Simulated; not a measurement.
# Al under a change: Zn on a Al site

Base system: an 8-atom supercell of Al in the fcc (Cu type) structure (space group Fm-3m, No. 225; a = 4.0400 Å) at its relaxed geometry.

Perturbation: one Al atom is replaced by Zn, atoms relaxed at fixed cell, starting from a slightly rattled geometry.

The values are results of plane-wave PAW DFT at the PBE level (unnamed code 420 eV), without spin-orbit coupling, earlier PAW set, not measurements. Γ-centred 7×7×7 mesh, Fermi–Dirac width 0.05 eV. Positive pressure means compression. The base's -0.2 GPa comes from this mesh: the cell was relaxed as a one-atom cell on a denser 20×20×20 mesh, where its pressure is 0.0 GPa. The pressure shift is therefore rough.

| quantity | base | changed | shift |
|---|---|---|---|
| pressure | -0.2 GPa | -0.6 GPa | -0.4 GPa |
| largest displacement of a host atom from its site in the perfect cell | – | 0.00 Å | – |
| mean distance from the defect site to its nearest host atoms | 2.86 Å | 2.86 Å | 0.00 Å |

The cell is small, so the values are those of an ordered compound at a high defect concentration; dilute-limit values will differ. In this cell symmetry holds every atom on its site, so with the cell fixed the zero displacement and unchanged distance are forced, and don't show how the host relaxes around a lone Zn atom. The defect cell is not spin-polarised.
